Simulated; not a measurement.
Results of LC-ωPBE (PAW) for zinc-blende ZnO (metastable phase).

Settings: plane-wave cutoff 460 eV, 8×8×8 k mesh, Fermi–Dirac smearing 0.01 eV, scalar-relativistic PAW data made under PBE.

The direct gap at Γ against volume; x = 100 ln(V/11.630 Å³). One gap is withheld.

```csv
V (Å³/atom),x,gap (eV)
11.048,-5.13,7.806
11.339,-2.53,7.730
11.630,0.00,7.655
11.821,1.63,7.607
12.211,4.87,?
```

Question: Fit a straight line to the rows shown, give the volume deformation potential and predict the withheld gap.

Answer: Means of the 4 rows: x̄ = -1.508, ȳ = 7.6995 eV. Σ(x − x̄)(y − ȳ) = -0.7743 and Σ(x − x̄)² = 26.284, so the slope is -0.0295 eV per unit of x, and dE_g/d ln V = -2.9 eV. At x = 4.87: 7.6995 + (-0.0295) × (4.87 − (-1.508)) = 7.511 eV. The run gives 7.508 eV, 0.003 eV below the line.

Measured, for comparison: band gap 3.27 eV (temperature not stated, no zero-point or thermal correction, thin film (phase not grown in bulk); the source names no primary; as tabulated in Aras and Kılıç (2014), arXiv:1312.4272). Computed (rounded) less measured: band gap +4.38 eV.
